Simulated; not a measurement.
SnO2 (space group P4_2/nmc, No. 137; a hypothetical phase, not in the database extracts checked; sheets of short Sn–O bonds in the ab plane, stacked along c and joined by longer Sn–O contacts)

SnO$_{2}$ is modelled in the tetragonal space group P4₂/nmc, origin choice 1 (No. 137), Pearson symbol tP6. Lattice parameters: a = b = 3.5927 Å, c = 5.5323 Å, α = β = γ = 90.00°. Sn on 2a is coordinated by 4 O at 2.045 Å and 4 O at 2.534 Å. O on 4d is coordinated by 2 Sn at 2.045 Å and 2 Sn at 2.534 Å. (Neighbours: up to the widest gap in distance over summed covalent radii, below 1.35, at either atom; cation-cation and far metal-metal contacts left out.)

Method: DFT with PBE, PAW potentials and a 420 eV plane-wave cutoff, spin-orbit coupling left out. Γ-centred 9×9×6 mesh, Fermi–Dirac width 0.05 eV.

The volume per atom is 11.90 Å³, the density is 7.01 g/cm³ and the band gap is 0.79 eV, indirect, M → Γ. The electron mass is 0.16 mₑ along c, 0.13 mₑ across and the lowest conduction-band minima above the VBM is Γ 0.79 eV. The total energy comes out as -2386.171 eV/atom (σ→0; compares only within this code and set-up).

Masses are band curvatures over ±0.01 Å⁻¹ around the edge. No phonon test of stability was made. No dispersion term is included, so the spacing between the sheets can come out too wide.
